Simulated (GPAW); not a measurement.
# Sensitivity of a calculation on Cs2TaCuI6 (Fm-3m, 10 atoms in the cell) to its settings

```
Cs2TaCuI6
1.0
    0.00000     5.78487     5.78487
    5.78487     0.00000     5.78487
    5.78487     5.78487     0.00000
Cs Ta Cu I
2 1 1 6
Direct
  0.75000   0.75000   0.75000
  0.25000   0.25000   0.25000
  0.50000   0.50000   0.50000
  0.00000   0.00000   0.00000
  0.74781   0.25219   0.25219
  0.25219   0.74781   0.74781
  0.25219   0.74781   0.25219
  0.74781   0.25219   0.74781
  0.25219   0.25219   0.74781
  0.74781   0.74781   0.25219
```
Moments meant for the start (each program seeds them in its own way; μB, in the order of the atoms Cs Cs Ta Cu I I I I I I): 0.0 0.0 1.0 0.0 0.0 0.0 0.0 0.0 0.0 0.0.

Base run A: LDA (Perdew-Wang 92), GPAW PAW datasets LDA (gpaw-data 1.0.1) (GPAW 25.7.0), self-consistent single point.

Its settings: spinpol = true; mode = pw; ecut = 850 eV; xc = LDA; kpts = 3 3 3; mesh shift (steps) = 0 0 0; occupations.name = marzari-vanderbilt; occupations.width = 0.272 eV; nbands = -14; convergence.density = 1e-05 e/electron; convergence.energy = 1e-05 eV/electron; symmetry.symmorphic = false; symmetry.tolerance = 0.0005; maxiter = 120.

The starting cell comes from a database of computed structures (which also holds hypothetical and non-ambient phases and stackings), without a prior relaxation at this level. Its lattice was rescaled by a random factor within 2.5 % of one. With one magnetic atom in the cell only a parallel order is possible.

ΔF is the free energy per atom less that of run A. A dash stands where there is no value to compare (another energy zero or no entropy term, no result, no spin, no clean gap, or a mesh too coarse for one). Absolute energies have different zeros for different potentials, functionals, Hubbard and dispersion terms and are not compared across them.

Runs E sample the zone with one or two k-points, far too few for so small a cell.

```tsv
run	change	ΔF (meV/atom)	pressure (GPa)	largest force (eV/Å)	size of the net moment (μB/atom)	k-points
A	base	0.00	-2.88	0.126	0.19	4
B	occupations.width: 0.272 eV → 0.1 eV	0.93	-2.93	0.126	0.19	4
C	setups: default → {Ta: :d,7.0} [LDA (Perdew-Wang 92)+U]	–	-0.68	1.194	0.34	4
D	convergence.density: 1e-05 e/electron → 0.002 e/electron; convergence.energy: 1e-05 eV/electron → 0.001 eV/electron; convergence.eigenstates: default → 1e-07	0.00	-2.88	0.128	0.19	4
E	kpts: 3 3 3 → 1 1 1	516.1	2.10	0.493	0.19	1
F	mixer.beta: default → 0.05; mixer.nmaxold: default → 16	0.00	-2.88	0.126	0.19	4
G	eigensolver: default → {name: cg, niter: 2}	0.00	-2.88	0.125	0.19	4
H	convergence.density: 1e-05 e/electron → 1e-06 e/electron; convergence.energy: 1e-05 eV/electron → 5e-06 eV/electron; convergence.eigenstates: default → 4e-12	0.00	-2.88	0.126	0.19	4
```

Run C against A: The pressure goes from -2.88 to -0.68 GPa, the largest force goes from 0.126 to 1.194 eV/Å and the size of the net moment goes from 0.19 to 0.34 μB/atom. A U of 7 eV is far larger than is usual for the 5d shell of Ta, and the moment of the cell then exceeds that of the two d electrons of Ta3+. Run C thus shows the response to an extreme setting, not a realistic description of the compound.

Run D against A: The free energy stays essentially unchanged (within 1 meV/atom), the pressure stays at -2.88 GPa, the largest force hardly changes (0.126 to 0.128 eV/Å) and the size of the net moment stays at 0.19 μB/atom.

Run E against A: The free energy goes up by 516 meV/atom, the pressure goes from -2.88 to 2.10 GPa, the largest force goes from 0.126 to 0.493 eV/Å and the size of the net moment stays at 0.19 μB/atom.
